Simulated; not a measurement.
Response to strain in Mo3Si

Take Mo3Si in the A15 (Cr3Si type) structure (space group Pm-3n, No. 223; a = 4.906 Å) as the base. Axes: x, y, z lie along the cube axes.

Strains are applied to the cell and any free atomic positions relax; under biaxial strain the out-of-plane vector relaxes too.

Levels (PAW, earlier PAW set): PBE (420 eV, no spin-orbit coupling); r2SCAN (500 eV, no spin-orbit coupling).

The base cell above is that of PBE; each level relaxes its own structures.

Notes on the quantities. energy relative to the base: free energy F.

```tsv
case	energy relative to the base, PBE	energy relative to the base, r2SCAN
biaxial strain −0.67 %, plane normal [001], relaxed out of plane	+2.2 meV/atom	+2.3 meV/atom
biaxial strain +0.78 %, plane normal [110], relaxed out of plane	+2.5 meV/atom	+2.6 meV/atom
uniaxial strain ε_yy = −0.14 %	0.0 meV/atom	0.0 meV/atom
strain tensor (xx, yy, zz, yz, xz, xy) = (+0.23, +0.44, −0.32, −1.25, +0.30, −0.41) %	+4.3 meV/atom	+4.6 meV/atom
```

The two levels differ by at most about 0.3 meV/atom. They put the cases in the same order.

Without a gap, meshes like the base's 10×10×10 leave anisotropic stresses uncertain by several tenths of a GPa, and small strain energies with them. Stability against distortions was not tested. All final runs are without spin polarisation.
